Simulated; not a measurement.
Input and output of a self-consistent single point for GaAs (F-43m, 2 atoms in the cell) (unnamed code)

Level of theory: PBEsol, default PAW files made with PBE (plane waves; the unnamed code).

Input:

Unnamed-code input:
```yaml
crystal:
  lattice:
    - [0.00000000, 2.83912500, 2.83912500]
    - [2.83912500, 0.00000000, 2.83912500]
    - [2.83912500, 2.83912500, 0.00000000]
  atoms:
    - { symbol: Ga, position: [0.00000000, 0.00000000, 0.00000000] }
    - { symbol: As, position: [0.25000000, 0.25000000, 0.25000000] }
basis:
  ecutwfc: 420.0
kpoints:
  mp_grid:
    grid: [8, 8, 8]
hamiltonian:
  xc: pbesol
  pseudopotentials:
    kind: paw
scf:
  occupations:
    method: fermi_dirac
    width: 0.02
output:
  forces: true
  eigenvalues: true
  stress: true
```

Log, with long lists cut:

```
WARN dft: RAYON_NUM_THREADS=1 ignored (pool sized by the plan → 1); use --threads N
Pseudopotentials: kind: paw
Pseudopotential: Ga, paw, valence charge 13
Pseudopotential: As, paw, valence charge 15
Crystal: 2 atoms, lattice volume = 45.770 Å³
Basis set: ecut = 420 eV, 893 PW (Γ), exchange–correlation on 54×54×54 points (8 copies of the dense FFT grid, shifted against one another)
Bands: 18, of which v1, the nominal top of the filled ones, is band 14 counted from 1 (13 counted from 0)
Symmetry: 24 space group operations
Space group: F-43m (ITA 216), of the structure as read, at distance tolerance 3.6e-5 Å
k-points: 29 of 512 (time reversal used)
PAW frozen core: Ga, regenerated for the run's functional, and the local potential with it
PAW frozen core: As, regenerated for the run's functional, and the local potential with it
Initial density: superposition of atomic densities (neutral atoms: chi_scale 0, normalization atom), corrected by the library's trained network
Initial wavefunctions: pseudopotential atomic-orbital guess
Eigensolver: davidson
Functional: x = pbesol(κ = 0.804, μ = 0.12345679012345678), c = pbesol(β = 0.046)
SCF iter   1: F=—  HF=-8556.856743 eV  |F-HF|=—  |Δ(HF+E_count)|=         —  Δρ=3.26e-3  dr2=7.93e-3  ethr=1.77e-3  ⟨swp⟩=6.0  Hψ=2461  notcnv=0
all-band conjugate gradients solve this SCF's bands
preconditioner: auto → none
SCF iter   2: F=—  HF=-8556.853734 eV  |F-HF|=—  |Δ(HF+E_count)|=   3.01e-3  Δρ=1.13e-3  dr2=5.68e-4  ethr=2.83e-5  ⟨swp⟩=2.2  Hψ=1020  notcnv=0
SCF iter   3: F=—  HF=-8556.853773 eV  |F-HF|=—  |Δ(HF+E_count)|=   3.87e-5  Δρ=4.29e-4  dr2=8.88e-5  ethr=2.03e-6  ⟨swp⟩=2.0  Hψ=854  notcnv=0
SCF iter   4: F=—  HF=-8556.853769 eV  |F-HF|=—  |Δ(HF+E_count)|=   3.67e-6  Δρ=2.06e-4  dr2=1.22e-5  ethr=3.17e-7  ⟨swp⟩=2.0  Hψ=783  notcnv=0
SCF iter   5: F=—  HF=-8556.853775 eV  |F-HF|=—  |Δ(HF+E_count)|=   5.76e-6  Δρ=3.72e-5  dr2=3.61e-7  ethr=4.37e-8  ⟨swp⟩=2.0  Hψ=783  notcnv=0
SCF iter   6: F=-8556.853775 eV  HF=-8556.853775 eV  |F-HF|=1.19e-9  |Δ(HF+E_count)|=   3.56e-7  Δρ=3.42e-6  dr2=3.68e-9  ethr=3.57e-10  ⟨swp⟩=5.0  Hψ=2212  notcnv=0
SCF 1 converged in 6 iterations: F = -8556.853775 eV  dr2 = 3.68e-9
SCF converged after 6 iterations
Free energy (F): -8556.853775 eV
Harris-Foulkes:  -8556.853775 eV  (|F-HF|=1.19e-9)
Internal energy: -8556.853775 eV  (E = F + TS)
E sigma→0 (E₀):  -8556.853775 eV
Entropy (-TS):   -0.000000 eV (-0.000 meV/atom)
Fermi energy:    8.059753 eV
--- Per-component energies (eV) ---
  E_band       = -320.402838
  E_kinetic    = 219.075224
  E_local      = -3937.805723  (includes V_loc(G=0)·N_el)
  E_nonlocal   = -242.270461
  E_hartree    = 1979.245701
  E_xc         = -147.058407
  E_vxc        = -137.191317  (∫ρ·V_xc dr)
  E_paw        = -3742.809608  (= ΣΔE_a)
  E_vpaw       = -180.705450  (= ΣTr[D̂ρ^β])
  E_aug_tail   = -0.000111  (compensation charges beyond the density's cutoff)
  E_ewald      = -2687.059796
  E_core_change = 1.829407  (= ΣΔE_core)
  E_smearing   = -0.000000  (= −TS)
  E_closure    = -0.000000  (closes the sum)
  Σ components = -8556.853775   (vs F -8556.853775, Δ=0.00e0)
--- Forces (eV/Å), atoms counted from 1 ---
  atom   1  Ga     0.00000000    -0.00000000     0.00000000
  atom   2  As    -0.00000000     0.00000000    -0.00000000
  max |Σ_I F_I| component: 1.64e-16 eV/Å
--- Stress (GPa, compression-positive) ---
       -0.706223       0.000000      -0.000000
        0.000000      -0.706223       0.000000
       -0.000000       0.000000      -0.706223
  P = ⅓ Tr σ = -0.7062 GPa (-7.062 kbar)
  The stress holds the Pulay correction. Without it, at fixed plane waves, as pw.x and ABINIT print it: P = -0.7363 GPa
--- Band table (eV; the first three rows and the last of 29) ---
  k-point 0: bands = ["-27.2772", "-27.2772", "-27.2772", "-27.2677", "-27.2677", "-6.8873", "-6.8873", "-6.8873", "-6.8111", "-6.8111", "-4.7836", "7.8761", "7.8761", "7.8761", "8.2214", "11.5719", "11.5719", "11.5719"]
  k-point 1: bands = ["-27.2772", "-27.2771", "-27.2771", "-27.2677", "-27.2677", "-6.9003", "-6.8838", "-6.8838", "-6.8113", "-6.8113", "-4.6038", "5.8796", "7.6433", "7.6433", "9.3521", "11.9153", "11.9153", "11.9881"]
  k-point 2: bands = ["-27.2771", "-27.2768", "-27.2768", "-27.2676", "-27.2676", "-6.9290", "-6.8764", "-6.8764", "-6.8109", "-6.8109", "-4.1021", "3.7356", "7.2072", "7.2072", "9.2194", "12.4264", "12.4264", "13.6873"]
  k-point 28: bands = ["-27.2769", "-27.2766", "-27.2755", "-27.2678", "-27.2671", "-6.9833", "-6.8571", "-6.8446", "-6.8215", "-6.8076", "-2.2731", "1.2833", "4.3691", "4.5604", "12.4094", "12.4989", "13.1794", "13.8223"]
```

The run converged in 6 iterations.

The starting cell has typed, rounded lattice constants, without a prior relaxation at this level. Its lattice was rescaled by up to half a per cent. The unnamed code's pressure includes its estimate of the finite-basis (Pulay) stress.
